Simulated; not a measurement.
**A computed series for SiSe2: response to strain**

Start from SiSe2 (space group Ibam, No. 72; a = 6.615 Å, b = 11.269 Å, c = 5.933 Å; made of chains). Axes: x, y, z lie along a, b, c of the conventional cell.

Strains are applied to the cell and any free atomic positions relax; under biaxial strain the out-of-plane vector relaxes too; under stress the whole cell relaxes.

All numbers come from plane-wave PAW DFT at the PBE level (unnamed code 420 eV), without spin-orbit coupling.

Notes on the quantities. pressure: mean of the normal stresses, compression positive; energy relative to the base: free energy F.

```csv
case,gap character,pressure,energy relative to the base,band gap
base,"indirect, Σ₀–Γ (12 % along) → k = (3/8, 3/8, -3/8) in the run's primitive reciprocal basis",0.00 GPa,0 meV/atom,2.21 eV
"biaxial strain −3.83 %, plane normal [001], relaxed out of plane","indirect, Σ₀–Γ (12 % along) → G₀–X (50 % along)",0.09 GPa,+1.0 meV/atom,2.10 eV
uniaxial strain ε_xx = −5.83 %,"indirect, Σ₀–Γ (12 % along) → G₀–X (50 % along)",[?],[?],[?]
tensor shear ε_yz = +1.91 %,"indirect, Γ–C (87 % along) → k = (3/8, 3/8, -3/8) in the run's primitive reciprocal basis",0.00 GPa,0.0 meV/atom,2.22 eV
"uniaxial stress, 2 GPa tension along z",–,–,+6.5 meV/atom,2.26 eV
```

Q: Some entries are withheld; estimate them.

A: 
- uniaxial strain ε_xx = −5.83 %, pressure: 0.07 GPa
- uniaxial strain ε_xx = −5.83 %, energy relative to the base: +0.8 meV/atom
- uniaxial strain ε_xx = −5.83 %, band gap: 2.12 eV

A biaxial case was relaxed in a doubled cell and then solved in the primitive one. Stability under load was not tested beyond the relaxation. No dispersion term is included, though the crystal is made of layers, chains or molecules, so its spacings can come out too wide. Labels are those of the standard path for the cell's own space group.
